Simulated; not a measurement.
Si vacancy + N on the C site + N on the C site in 3C silicon carbide (start: the Si site; C 1.90 Å away; C 1.90 Å away; 64-site cell, 2×2×2 shifted sampling). The numbers are results of PBE, PAW (plane waves to 420 eV), not measurements. Total energies of the localised charge states, counted from that of charge 0, and their image corrections (point charge with alignment); the host's valence-band maximum lies at 9.291 eV on the cells' energy zero and its gap is 1.37 eV.

| charge | moment (μB) | E − E(first) (eV) | correction (eV) |
|---|---|---|---|
| 0 | 0 in all, 0.35 on one atom | 0.000 | 0.000 |
| −1 | 1.0 | 9.815 | 0.551 |

Problem. Derive the transition levels above the valence-band maximum and say which of them are thermodynamic.

Solution. A level is the Fermi energy at which two charges have equal formation energy: ε(q/q′) = [E(q′) + corr(q′) − E(q) − corr(q)] / (q − q′) − E_VBM.
ε(0/−1) = [(9.815 + 0.551) − (0.000 + 0.000)] / 1 − 9.291 = 1.07 eV
Thermodynamic levels at least 0.1 eV inside the gap: (0/−1) at 1.07 eV. They hold to tenths of an eV in this cell. Charges with a result: +1, 0, −1. Others weren't obtained, and one of them could lie lower, also by skipping a charge. Charge +1 has its level within 0.1 eV of a band edge or past it. The geometries come from one start. Flagged in the runs: a doubtful potential alignment, a strain field that reaches the edge of the cell.
